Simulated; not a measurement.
# PbSe under a change: Sn on a Pb site

Take an 8-atom supercell of PbSe in the rock salt structure (space group Fm-3m, No. 225; a = 6.178 Å) at its relaxed geometry as the base.

Modification: a neutral Sn on a Pb site, atoms relaxed at fixed cell, starting from a slightly rattled geometry.

Method: r2SCAN, PAW, 500 eV (spin-orbit coupling left out), earlier PAW set. Settings: 4×4×4 k-points, 0.01 eV Fermi–Dirac smearing.

```json
{
 "pressure": "-0.1 GPa (base 0.1 GPa)",
 "largest_displacement_of_a_host_atom_from_its_site_in_the_perfect_cell": "0.17 Å",
 "shift_of_the_substituted_atom_off_its_lattice_site": "0.20 Å"
}
```

Cost of the whole job for the changed cell (relaxation, final SCF and bands): very roughly 28 core-minutes.

In so small a cell the defect repeats every few ångströms: this is an ordered compound, not a dilute defect. Seeded moments were not kept for Sn on a Pb site. The defect cell was run with spin polarisation and ends non-magnetic (0.0 μB).
